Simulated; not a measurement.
# What S → Se does to WS2

Base system: WS2 in the 2H-MoS2 type structure (space group P6_3/mmc, No. 194; a = 3.170 Å, c = 12.493 Å; layered, stacked along the Cartesian z axis).

Modification: every S is replaced by Se, then cell and atoms are relaxed.

The values are results of an electronic-structure code, r2SCAN+rVV10, PAW, cutoff 500 eV, without spin-orbit coupling, earlier PAW set, not measurements. k-mesh 11×11×3 (Γ-centred); smearing 0.05 eV (Fermi–Dirac), for the changed cell.

```json
[
 {"quantity": "volume per atom", "base": "18.12 Å³", "changed": "20.65 Å³", "shift": "+2.53 Å³"},
 {"quantity": "lattice parameter a", "base": "317.0 pm", "changed": "329.9 pm", "shift": "+12.9 pm"},
 {"quantity": "c/a ratio", "base": "3.941", "changed": "3.984", "shift": "+0.043"},
 {"quantity": "space group", "base": "P6_3/mmc (No. 194)", "changed": "P6_3/mmc (No. 194)", "shift": "–"},
 {"quantity": "shortest interatomic distance", "base": "240.7 pm", "changed": "253.0 pm", "shift": "+12.3 pm"},
 {"quantity": "band gap", "base": "1.13 eV", "changed": "1.12 eV", "shift": "-0.01 eV"},
 {"quantity": "smallest direct gap", "base": "1.90 eV", "changed": "1.61 eV", "shift": "-0.283 eV"},
 {"quantity": "width of the top valence band", "base": "1.91 eV", "changed": "1.58 eV", "shift": "-0.324 eV"},
 {"quantity": "valence-band top at Γ (three highest levels, from the VBM)", "base": "0.00, -1.17, -1.71 eV", "changed": "0.00, -1.06, -1.28 eV", "shift": "–"}
]
```

Final structure:

```
CELL_PARAMETERS angstrom
      3.29930     0.00000     0.00000
     -1.64965     2.85728     0.00000
      0.00000     0.00000    13.14345
ATOMIC_POSITIONS crystal
  W  0.33333 0.66667 0.25000
  W  0.66667 0.33333 0.75000
  Se 0.33333 0.66667 0.62330
  Se 0.66667 0.33333 0.12330
  Se 0.66667 0.33333 0.37670
  Se 0.33333 0.66667 0.87670
```

Cost of the whole job for the changed cell (relaxation, final SCF and bands): around 4 core-minutes (rough).

Spin-orbit coupling, missing from the scalar runs, can matter with W. No phonon test of stability was made.
